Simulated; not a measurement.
**TiSi2, element substitutions**

Start from TiSi$_{2}$ (space group Cmcm, No. 63; a = 3.515 Å, b = 13.349 Å, c = 3.557 Å).

Each row replaces one element on all its sites; cell and atoms are relaxed.

Levels (PAW, earlier PAW set): PBEsol (420 eV, no spin-orbit coupling); r2SCAN (500 eV, no spin-orbit coupling); PBEsol+SOC (420 eV, with spin-orbit coupling).

Pressures by level, all at the geometries relaxed with PBEsol:

```
case      PBEsol      r2SCAN  PBEsol+SOC
-------  -------  ----------  ----------
base     0.0 GPa     2.2 GPa     0.0 GPa
Si → C   0.0 GPa  (withheld)     0.0 GPa
Si → Re  0.0 GPa  (withheld)     0.3 GPa
```

What belongs in the blanks?


- Si → C, r2SCAN: 7.3 GPa
- Si → Re, r2SCAN: 4.7 GPa

Single points use the geometry relaxed with PBEsol. Their cutoffs differ, which shifts pressures a little. The spin-orbit shifts are approximate. Stability against distortions was not tested. As relaxed here, TiC2 and TiRe2 are hypothetical phases, not in the database extracts checked. The runs without spin-orbit coupling are not spin-polarised. TiC2 and TiRe2 changed shape or symmetry markedly on relaxing and may have left the parent's structure type.
